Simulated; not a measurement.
**Mg3Sb2, pressure series**

Start from Mg₃Sb₂ (space group P-3m1, No. 164; a = 4.567 Å, c = 7.247 Å).

Cell and atoms are relaxed at each pressure.

Level of theory: r2SCAN/PAW, without spin-orbit coupling.

| pressure (GPa) | volume per atom (Å³/atom) |
|---|---|
| -2 | 27.480 |
| -1 | 26.792 |
| 0 | 26.180 |
| 0.3 | 26.014 |
| 0.7 | 25.798 |
| 1.5 | ? |
| 3 | 24.709 |
| 7.5 | 23.085 |
| 10 | 22.372 |

Problem. Fit the third-order Birch–Murnaghan form P(V) = (3B₀/2)[(V₀/V)^(7/3) − (V₀/V)^(5/3)]·[1 + (3/4)(B₀′ − 4)((V₀/V)^(2/3) − 1)] (squares taken in P) to the rows shown and predict the withheld row.

Solution. Least squares on the printed values gives V₀ = 26.184 Å³/atom, B₀ = 45.8 GPa, B₀′ = 4.2; this predicts 25.392 Å³/atom, and the run gives 25.395 Å³/atom, 0.003 higher.

Load acts through the strain it causes; cell and atoms are relaxed under it. Stability against distortions was not tested. Competing high-pressure phases were not computed.
